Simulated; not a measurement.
# Migration barriers: Ti vacancy in TiSi2 (Cmcm), neutral cell

Defect migration in TiSi2 (Cmcm): Ti vacancy, neutral cell. Computed with PBE, PAW (plane waves to 420 eV).

72-site cell at the relaxed PBE lattice, a 2×1×2 k-point mesh shifted by half a step along a and c, smearing 0.10 eV, spin-restricted, no finite-size correction. No zero-point or tunnelling terms. Forms of the defect that were not tried may lie lower.

Barriers: single points on a 3×2×4 k-point mesh shifted by half a step at the bands' geometries (they differ from the bands' own by up to 0.08 eV, and are uncertain by about as much).

```json
[
 {"Route": "one Ti atom jumps into the vacancy from a nearby Ti site", "Start site over the lowest site run (eV)": "0.00", "Hop (Å)": "3.30", "Forward barrier (eV)": "4.75", "Backward barrier (eV)": "4.75", "Neighbours at the start": "2 Si at 2.60, 2 Si at 2.61, Si at 2.66, 2 Si at 2.68, Si at 2.69, 2 Si at 2.82; Ti at 3.30 Å", "Neighbours at the saddle": "2 Si at 2.34, 2 Si at 2.50, 2 Si at 2.94 Å", "Saddle order": "not checked, on a symmetry element", "Forward, on the band's own sampling (eV)": "4.68"},
 {"Route": "one Ti atom jumps into the vacancy from a nearby Ti site", "Start site over the lowest site run (eV)": "0.00", "Hop (Å)": "3.54", "Forward barrier (eV)": "5.77", "Backward barrier (eV)": "5.77", "Neighbours at the start": "4 Si at 2.60, Si at 2.63, 2 Si at 2.67, Si at 2.68, Si at 2.80, Si at 2.83; 2 Ti at 3.32 Å", "Neighbours at the saddle": "Si at 2.27, 2 Si at 2.40, Si at 2.68, 4 Si at 2.87 Å", "Saddle order": "not checked, on a symmetry element", "Forward, on the band's own sampling (eV)": "5.69"}
]
```

Paths come from nudged elastic bands with a climbing image. Of the routes that converged and passed our checks, the lowest saddle point lies 4.75 eV above the lowest of the sites run (one Ti atom jumps into the vacancy from a nearby Ti site); other sites, such as split forms, and other routes may lie lower. A band can be held on a symmetry element, so unchecked saddle points there may be too high.

The whole set of runs took about 3 core-hours (a rough figure).
